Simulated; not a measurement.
The work function (top / bottom face where they differ) in a series of structures.

Cell A: a slab of Al (fcc, Fm-3m) cut along (111), 37 atoms, hexagonal cell of 8.57 Å (63.6 Å²), symmetry P3m1 within 0.02 Å, 7.9 Å thick under 16 Å of vacuum, in-plane vectors held at the crystal's; planes from bottom to top: Al9 × 4 | H; added, foreign or displaced atoms, above the top plane: H bound to 3 Al at 1.93 Å; spin state with PBE: run without spin, k-point mesh 5×5×1.
```yaml
crystal:
  lattice:
    - [8.57134, 0.00000, 0.00000]
    - [4.28567, 7.42300, 0.00000]
    - [0.00000, 0.00000, 23.94626]
  atoms:
    - { symbol: Al, position: [0.99928, 0.99928, 0.33479] }
    - { symbol: Al, position: [0.33477, 0.99928, 0.33479] }
    - { symbol: Al, position: [0.66633, 0.00067, 0.33438] }
    - { symbol: Al, position: [0.99928, 0.33477, 0.33479] }
    - { symbol: Al, position: [0.33401, 0.33401, 0.33349] }
    - { symbol: Al, position: [0.66531, 0.33401, 0.33349] }
    - { symbol: Al, position: [0.00067, 0.66633, 0.33438] }
    - { symbol: Al, position: [0.33401, 0.66531, 0.33349] }
    - { symbol: Al, position: [0.66633, 0.66633, 0.33438] }
    - { symbol: Al, position: [0.11111, 0.11111, 0.43264] }
    - { symbol: Al, position: [0.44540, 0.11211, 0.43223] }
    - { symbol: Al, position: [0.77583, 0.11211, 0.43223] }
    - { symbol: Al, position: [0.11211, 0.44540, 0.43223] }
    - { symbol: Al, position: [0.44444, 0.44444, 0.43294] }
    - { symbol: Al, position: [0.77583, 0.44540, 0.43223] }
    - { symbol: Al, position: [0.11211, 0.77583, 0.43223] }
    - { symbol: Al, position: [0.44540, 0.77583, 0.43223] }
    - { symbol: Al, position: [0.77778, 0.77778, 0.43271] }
    - { symbol: Al, position: [0.88862, 0.22236, 0.52742] }
    - { symbol: Al, position: [0.22236, 0.22236, 0.52742] }
    - { symbol: Al, position: [0.55443, 0.22448, 0.52948] }
    - { symbol: Al, position: [0.88901, 0.55531, 0.52836] }
    - { symbol: Al, position: [0.22448, 0.55443, 0.52948] }
    - { symbol: Al, position: [0.55443, 0.55443, 0.52948] }
    - { symbol: Al, position: [0.88901, 0.88901, 0.52836] }
    - { symbol: Al, position: [0.22236, 0.88862, 0.52742] }
    - { symbol: Al, position: [0.55531, 0.88901, 0.52836] }
    - { symbol: Al, position: [0.00057, 0.00057, 0.62569] }
    - { symbol: Al, position: [0.33220, 0.00057, 0.62569] }
    - { symbol: Al, position: [0.66615, 0.00103, 0.62573] }
    - { symbol: Al, position: [0.00057, 0.33220, 0.62569] }
    - { symbol: Al, position: [0.32959, 0.32959, 0.62648] }
    - { symbol: Al, position: [0.67414, 0.32959, 0.62648] }
    - { symbol: Al, position: [0.00103, 0.66615, 0.62573] }
    - { symbol: Al, position: [0.32959, 0.67414, 0.62648] }
    - { symbol: Al, position: [0.66615, 0.66615, 0.62573] }
    - { symbol: H, position: [0.44444, 0.44444, 0.66436] }
```

Cell B: a slab of Al (fcc, Fm-3m) cut along (111), 37 atoms, hexagonal cell of 8.57 Å (63.6 Å²), symmetry P3m1 within 0.02 Å, 7.1 Å thick under 16 Å of vacuum, in-plane vectors held at the crystal's; planes from bottom to top: Al9 × 3 | H | Al9; added, foreign or displaced atoms, within the planes: H bound to 3 Al at 1.96 Å; spin state with PBE: run without spin, k-point mesh 5×5×1.
```xyz
37
Lattice="8.5713 0.0000 0.0000 4.2857 7.4230 0.0000 0.0000 0.0000 22.9985" Properties=species:S:1:pos:R:3 pbc="T T T"
Al    -0.0017    -0.0010     7.9910
Al     2.8610    -0.0011     7.9921
Al     5.7159     0.0068     7.9786
Al     1.4296     2.4782     7.9921
Al     4.2897     2.4766     7.9596
Al     7.1419     2.4765     7.9574
Al     2.8639     4.9467     7.9786
Al     5.7157     4.9468     7.9574
Al     8.5675     4.9464     7.9773
Al     1.4298     0.8255    10.3575
Al     4.2948     0.8351    10.3285
Al     7.1374     0.8353    10.3281
Al     2.8706     3.3018    10.3285
Al     5.7165     3.3004    10.3386
Al     8.5607     3.3017    10.3279
Al     4.2921     5.7636    10.3281
Al     7.1397     5.7630    10.3279
Al    10.0015     5.7744    10.3306
Al     8.5498     1.6640    12.6454
Al     2.8815     1.6636    12.6441
Al     5.7166     1.6514    12.6388
Al    10.0010     4.1248    12.6294
Al     4.2885     4.1250    12.6388
Al     7.1437     4.1244    12.6403
Al    11.4304     6.5994    12.6298
Al     5.7159     6.5723    12.6454
Al     8.5727     6.5988    12.6294
Al     0.0074     0.0043    14.9700
Al     2.8543     0.0044    14.9689
Al     5.7166     0.0166    14.9777
Al     1.4310     2.4697    14.9689
Al     4.2516     2.4547    15.1012
Al     7.1830     2.4546    15.1073
Al     2.8727     4.9424    14.9777
Al     5.7173     4.9933    15.1073
Al     8.5611     4.9427    14.9791
H      5.7193     3.3020    14.1250
```

All numbers come from an electronic-structure code, plane waves with PAW, its PAW set soft_1, cutoff 420 eV, 500 eV for r2SCAN. The structures are at rest with PBE, within the held lattices; other levels are single points on them. Neutral cells; Fermi-Dirac smearing of at most 0.10 eV in the solids, energies taken to zero width. The lattices are those relaxed with PBE, so at other levels the solids can be strained, which adds to the spread. Cell A is relaxed from a start prepared with the learned potential CHGNet, cell B from one without such preparation, both on a coarser mesh till forces fall under 0.03 eV/Å. The structures are the rest points that the relaxations reached, not proven lowest. No correction for cell size. A dispersion term ran beside these levels; it doesn't touch the electrons. Vacuum level less Fermi level; the slabs are metallic.

**Question.** What does r2SCAN give for the work function (top / bottom face where they differ) of each cell (eV)?

**Answer.** 
```json
[
 {"cell": "A", "r2SCAN": "4.02 / 4.08"},
 {"cell": "B", "r2SCAN": "4.10"}
]
```

With r2SCAN the top face's value of B exceeds that of A by 0.08 eV.

**Question.** And at the other levels?

**Answer.** 
```tsv
cell	PBE
A	4.00 / 4.04
B	4.07
```

With PBE the top face's value of B exceeds that of A by 0.07 eV.
